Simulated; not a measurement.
MgS under a change: biaxial strain +2.50 %, plane normal [001], relaxed out of plane

The parent structure is MgS in the rock salt structure (space group Fm-3m, No. 225; a = 5.203 Å). Axes: x, y, z lie along the cube axes.

One thing is altered: biaxial strain +2.50 %, plane normal [001], relaxed out of plane (Cartesian); in-plane vectors clamped, the third vector and the atoms free.

The values are results of DFT with r2SCAN, PAW potentials and a 500 eV plane-wave cutoff, spin-orbit coupling left out, not measurements. Settings: 11×11×11 k-points, 0.05 eV Fermi–Dirac smearing.

The volume per atom rises by 0.63 Å³ to 18.24 Å³ and the space group goes from Fm-3m (No. 225) to I4/mmm (No. 139). The shortest interatomic distance falls by 0.0361 Å to 2.565 Å and the energy increases by 11 meV/atom. The pressure (mean of the normal stresses, compression positive) goes from zero to -2.40 GPa and the band gap decreases by 0.247 eV (3.46 eV → 3.22 eV). The gap character comes out as indirect, Γ → M and the smallest direct gap shrinks by 0.35 eV to 4.29 eV. The electron mass changes from 0.53 mₑ along k, 0.31 mₑ across (at X) to 0.48 mₑ along k, 0.32 mₑ across (at M) and the valence-band top at Γ (three highest levels, from the VBM) changes from 0.00, 0.00, 0.00 eV to 0.00, 0.00, -0.18 eV. The out-of-plane strain amounts to -1.39 % and the ratio −ε⊥/ε∥ amounts to 0.55. The mean in-plane stress (compression positive) amounts to -3.6 GPa.

Masses are band curvatures over ±0.01 Å⁻¹ around the edge. Along k means along the line from Γ to the band edge. Whether these cells are dynamically stable was not tested. k-point labels follow each cell's own Brillouin zone.
